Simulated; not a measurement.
## What O → Te does to KTaO3

Take KTaO$_{3}$ in the cubic perovskite structure (space group Pm-3m, No. 221; a = 4.0244 Å) as the base.

The change: Te takes the place of O on all its sites, then cell and atoms are relaxed.

Method: PBE, PAW, 420 eV (scalar-relativistic without spin-orbit coupling). Settings: 6×6×6 k-points, 0.05 eV Fermi–Dirac smearing, for the changed cell.

- Lattice parameter a = 553.2 pm (base 402.4 pm)
- Space group = Pm-3m (No. 221) (base Pm-3m (No. 221))
- Shortest interatomic distance = 276.6 pm (base 201.2 pm)
- Band gap = zero (base 2.16 eV)

With Ta present, leaving out spin-orbit coupling can change the band edges. Stability against distortions was not tested. As relaxed here, KTaTe3 is a hypothetical phase, not in the database extracts checked. The final runs are not spin-polarised. KTaTe3 has a high density of states at the Fermi level and may be magnetic at this level.
